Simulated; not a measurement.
Abridged output:

```
Relaxation: its limit of steps is 50 (relax.max_steps)
Pseudopotential: Hf, paw, valence charge 26
Pseudopotential: S, paw, valence charge 6
Crystal: 8 atoms, lattice volume = 162.403 Å³
Basis set: ecut = 500 eV, 4121 PW (Γ), exchange–correlation on 160×108×288 points (64 copies of the dense FFT grid, shifted against one another)
Bands: 53, of which v1, the nominal top of the filled ones, is band 44 counted from 1 (43 counted from 0)
Symmetry: 4 space group operations
k-points: 75 of 252
Functional: x = r2scan, c = r2scan + rvv10(b = 11.95, C = 0.0093); τ floored in thin density (d = 2e-4 eV/Å³)
SCF iter   1: F=—  HF=-36902.988538 eV  |F-HF|=—  |Δ(HF+E_count)|=         —  Δρ=7.00e-3  dr2=6.43e-2  dr2_τ=1.62e-1  ethr=1.77e-3  ⟨swp⟩=6.1  Hψ=15708  notcnv=0  defer=7
SCF iter   2: F=—  HF=-36903.099952 eV  |F-HF|=—  |Δ(HF+E_count)|=   1.11e-1  Δρ=4.20e-3  dr2=3.25e-2  dr2_τ=2.30e-3  ethr=7.30e-5  ⟨swp⟩=2.1  Hψ=8350  notcnv=0  defer=211
SCF 1 converged in 10 iterations: F = -36903.098307 eV  dr2 = 6.73e-11
relax step   1: F+E_penalty+E_count = -36903.09830683 eV  Δ(F+E_penalty+E_count) = +0.000e0 eV  max|allowed force component| = 2.277e-1 eV/Å  Δτ_max = 0.0000 Å  (10 SCF iters, accepted)
Crystal: 8 atoms, lattice volume = 162.403 Å³
SCF iter   1: F=—  HF=-36903.069291 eV  |F-HF|=—  |Δ(HF+E_count)|=         —  Δρ=2.93e-3  dr2=9.89e-3  dr2_τ=7.88e-2  ethr=1.31e-5  ⟨swp⟩=2.0  Hψ=11527  notcnv=0  defer=207
SCF iter   2: F=—  HF=-36903.096830 eV  |F-HF|=—  |Δ(HF+E_count)|=   2.75e-2  Δρ=1.53e-3  dr2=2.20e-3  dr2_τ=1.53e-4  ethr=1.12e-5  ⟨swp⟩=2.0  Hψ=7536  notcnv=0  defer=207
SCF 2 converged in 9 iterations: F = -36903.096877 eV  dr2 = 2.11e-10
relax step   2: F+E_penalty+E_count = -36903.09687713 eV  Δ(F+E_penalty+E_count) = +1.430e-3 eV  max|allowed force component| = 8.220e-2 eV/Å  Δτ_max = 0.0254 Å  (9 SCF iters, rejected (line search))
Crystal: 8 atoms, lattice volume = 162.403 Å³
SCF iter   1: F=—  HF=-36903.082992 eV  |F-HF|=—  |Δ(HF+E_count)|=         —  Δρ=2.26e-3  dr2=5.82e-3  dr2_τ=4.59e-2  ethr=7.41e-5  ⟨swp⟩=3.1  Hψ=9293  notcnv=0  defer=205
SCF iter   2: F=—  HF=-36903.101639 eV  |F-HF|=—  |Δ(HF+E_count)|=   1.86e-2  Δρ=1.19e-3  dr2=1.35e-3  dr2_τ=8.89e-5  ethr=6.62e-6  ⟨swp⟩=2.0  Hψ=8339  notcnv=0  defer=207
SCF 3 converged in 9 iterations: F = -36903.101727 eV  dr2 = 1.63e-10
relax step   3: F+E_penalty+E_count = -36903.10172689 eV  Δ(F+E_penalty+E_count) = -3.420e-3 eV  max|allowed force component| = 2.328e-2 eV/Å  Δτ_max = 0.0086 Å  (9 SCF iters, accepted)
Crystal: 8 atoms, lattice volume = 162.403 Å³
[...]
Fermi energy:    9.761848 eV
--- Forces (eV/Å), atoms counted from 1 ---
  atom   1  Hf     0.00049464    -0.00000000     0.00107987
  atom   2  Hf    -0.00049464     0.00000000    -0.00107987
  atom   3  S      0.00014896     0.00000000     0.00051903
  atom   4  S     -0.00014896    -0.00000000    -0.00051903
  atom   5  S      0.00003010    -0.00000000     0.00198196
  atom   6  S     -0.00003010     0.00000000    -0.00198196
  atom   7  S     -0.00020544     0.00000000    -0.00120346
  atom   8  S      0.00020544    -0.00000000     0.00120346
--- Stress (GPa, compression-positive) ---
        0.869039      -0.000000      -0.002614
       -0.000000       0.163177      -0.000000
       -0.002614      -0.000000       0.073107
  P = ⅓ Tr σ = 0.3684 GPa (3.684 kbar)
--- Relaxed structure (4 steps of the walk, 3 accepted, 0 SCFs on fresh bases) ---
  atoms:
    - { symbol: Hf, position: [0.2852060404743359, 0.7499999999999999, 0.6553490529456724] }
    - { symbol: Hf, position: [0.7147939595256642, 0.24999999999999997, 0.3446509470543274] }
    - { symbol: S, position: [0.8778816433325076, 0.7499999999999999, 0.1692886021427823] }
    - { symbol: S, position: [0.12211835666749231, 0.24999999999999997, 0.8307113978572176] }
    - { symbol: S, position: [0.23777118789494445, 0.24999999999999997, 0.44707145309403895] }
    - { symbol: S, position: [0.7622288121050553, 0.7499999999999999, 0.5529285469059609] }
    - { symbol: S, position: [0.531801450479978, 0.24999999999999997, 0.8281838160326873] }
    - { symbol: S, position: [0.46819854952002204, 0.7499999999999999, 0.17181618396731246] }
```

What was computed, and what are the main results?

HfS3, 8 atoms in the cell, with Kohn–Sham DFT with the r2SCAN+rVV10 functional, run with PAW and 500 eV plane waves, no spin-orbit coupling. The last SCF converged to F = -36903.101775 eV, or -4612.8877 eV per atom, at a pressure of 0.37 GPa. The total energy compares only with runs of the same code, potentials and settings.

With Hf present, leaving out spin-orbit coupling can change the band edges. The cells carry an imposed strain or load. Whether these cells are dynamically stable was not tested. The cell was made from HfS₃ (space group P2_1/m, No. 11; a cell from a computed database, its experimental status unchecked; layered, stacked along the Cartesian z axis) by this change: uniaxial strain ε_xx = −0.69 %.

Keys are those of the program.
